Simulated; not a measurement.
A structure of (MgSe)8/(LiBr)4 rock salt (001) superlattice on BaO off equilibrium:

```xyz
24
Lattice="3.9412 0.0000 0.0000 0.0000 3.9412 0.0000 0.0000 0.0000 32.4289" Properties=species:S:1:pos:R:3 pbc="T T T"
Mg     0.0000     0.0000     0.0000
Se     1.9706     1.9706     0.0000
Mg     1.9706     1.9706     2.7024
Se     0.0000     0.0000     2.7024
Mg     0.0000     0.0000     5.4048
Se     1.9706     1.9706     5.4048
Mg     1.9706     1.9706     8.1072
Se     0.0000     0.0000     8.1072
Mg     0.0000     0.0000    10.8096
Se     1.9706     1.9706    10.8096
Mg     1.9706     1.9706    13.5120
Se     0.0000     0.0000    13.5120
Mg     0.0000     0.0000    16.2144
Se     1.9706     1.9706    16.2144
Mg     1.9706     1.9706    18.9169
Se     0.0000     0.0000    18.9169
Li     0.0000     0.0000    21.6193
Br     1.9706     1.9706    21.6193
Li     1.9706     1.9706    24.3217
Br     0.0000     0.0000    24.3217
Li     0.0000     0.0000    27.0241
Br     1.9706     1.9706    27.0241
Li     1.9706     1.9706    29.7265
Br     0.0000     0.0000    29.7265
```

Level of theory: PBE (plane waves to 420 eV, PAW). Scalar-relativistic, without spin–orbit coupling. Its k-point mesh 6×6×1, Fermi–Dirac width 0.01 eV.

Problem. What forces act on the atoms (eV/Å, in the order given), and what is the pressure?

Solution. 
```
atom     Fx     Fy      Fz
----  -----  -----  ------
Mg1   0.000  0.000   0.367
Se2   0.000  0.000  -0.263
Mg3   0.000  0.000  -0.042
Se4   0.000  0.000  -0.021
Mg5   0.000  0.000   0.002
Se6   0.000  0.000   0.003
Mg7   0.000  0.000  -0.001
Se8   0.000  0.000   0.000
Mg9   0.000  0.000   0.001
Se10  0.000  0.000   0.000
Mg11  0.000  0.000  -0.002
Se12  0.000  0.000  -0.003
Mg13  0.000  0.000   0.042
Se14  0.000  0.000   0.021
Mg15  0.000  0.000  -0.367
Se16  0.000  0.000   0.263
Li17  0.000  0.000  -0.200
Br18  0.000  0.000   0.308
Li19  0.000  0.000   0.027
Br20  0.000  0.000   0.012
Li21  0.000  0.000  -0.027
Br22  0.000  0.000  -0.012
Li23  0.000  0.000   0.200
Br24  0.000  0.000  -0.308
```

Pressure: -0.15 GPa.
